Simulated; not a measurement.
The starting structures come from a database of crystals and need not be the phases stable at ambient conditions.

The first run of each system starts from parallel moments on all its atoms from V to Ni; any other order comes from its own run or couplings.

Consider the following.

```xyz
6
Lattice="4.3562 -2.4184 0.0000 4.3562 2.4184 0.0000 0.0000 0.0000 4.8121" Properties=species:S:1:pos:R:3 pbc="T T T"
V      4.3562    -1.3623     1.2030
V      4.3562     1.3623     3.6091
Au     2.9498     1.0695     1.2030
Au     5.7626    -1.0695     3.6091
Au     2.9498    -1.0695     3.6091
Au     5.7626     1.0695     1.2030
```

Space group of this cell: Cmcm. The cell is taken as given; by PBEsol its mean pressure is -8.9 GPa.

Signs of the converged moments (0: under 0.4 μB), in the order of the atoms: + + 0 0 0 0.

The collinear ferromagnetic order is imposed and was not compared with others. The moments are laid along axes of the conventional cell, in Cartesian components: c = (0.00, 0.00, 1.00); a = (1.00, 0.00, 0.00); b = (0.00, 1.00, 0.00). Mesh 12×12×10, Fermi-Dirac width 0.05 eV; energies are free energies at that width, and shape anisotropy is left out.

Task: Compute, with PBEsol with self-consistent spin-orbit coupling, the easy direction and the energies of the other directions.

Result: Lowest: c. E(a) − E(c) = 5.7 meV a cell (9.1 MJ/m³); E(b) − E(c) = 0.39 meV a cell (0.62 MJ/m³).

Task: The magnetisation is 0.34 MA/m. Give the anisotropy field and the hardness parameter κ = √(K/(μ₀M²)).

Result: With K ≈ 0.62 MJ/m³: μ₀H_a = 2K/M = 3.7 T and κ = 2.1, without thermal spin disorder.
